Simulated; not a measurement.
```
Cs2AgBiBr6
1.0
   -0.13084     5.73848     5.73848
    5.73848    -0.13084     5.73848
    5.60765     5.60765     0.00000
Cs Ag Bi Br
2 1 1 6
Direct
  0.25176   0.25176   0.24824
  0.74824   0.74824   0.75176
  0.50000   0.50000   0.50000
  0.00000   0.00000   0.00000
  0.75069   0.24931   0.25342
  0.24931   0.75069   0.74658
  0.24931   0.75069   0.25342
  0.75069   0.24931   0.74658
  0.25141   0.25141   0.74859
  0.74859   0.74859   0.25141
```

No spin polarisation.

Level of theory: PBE, PAW, 420 eV (no spin-orbit coupling). k-mesh 5×5×5 (Γ-centred); smearing 0.05 eV (Fermi–Dirac).

Task: Predict the band gap, electron mass, smallest direct gap and hole mass.

Result: 
```json
{
  "band_gap": "1.30 eV",
  "electron_mass": "0.35 mₑ along k, 0.26 mₑ across (at L)",
  "smallest_direct_gap": "2.25 eV",
  "hole_mass": "0.21 mₑ along k, 0.82 mₑ across (at X)"
}
```

With Bi present, leaving out spin-orbit coupling can change the band edges. The cells carry an imposed strain or load. Masses are band curvatures over ±0.01 Å⁻¹ around the edge. Along k means along the line from Γ to the band edge. Whether these cells are dynamically stable was not tested. The cell was made from Cs$_{2}$AgBiBr$_{6}$ (space group Fm-3m, No. 225) by this change: tensor shear ε_xy = −2.28 %.
